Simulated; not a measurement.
How far PBE and r2SCAN part for LaAs, pressure −2 GPa

The reference is LaAs in the rock salt structure (space group Fm-3m, No. 225; a = 6.1943 Å; a model cell).

(Cell as relaxed with PBE.)

Levels (PAW): PBE (420 eV, without spin-orbit coupling); r2SCAN (500 eV, spin-orbit coupling left out).

Each level relaxes its own structure.

| base | PBE | r2SCAN |
|---|---|---|
| volume per atom | 29.71 Å³ | 29.81 Å³ |
| lattice parameter a | 6.194 Å | 6.201 Å |
| band gap | zero | 0.08 eV |

It is then changed as follows: hydrostatic tension (pressure −2 GPa).

| quantity | PBE | r2SCAN |
|---|---|---|
| band gap | zero | 0.15 eV |
| volume per atom | 30.71 Å³ | 30.73 Å³ |

They disagree on the band gap; PBE's volume per atom lies 0.02 Å³ below r2SCAN's (0.1 %). Neither level is exact; r2SCAN is the comparison here, not a measurement.

Load acts through the strain it causes; cell and atoms are relaxed under it. Whether these cells are dynamically stable was not tested. The final runs are not spin-polarised. The zero or small gap of LaAs can change with the level of theory.
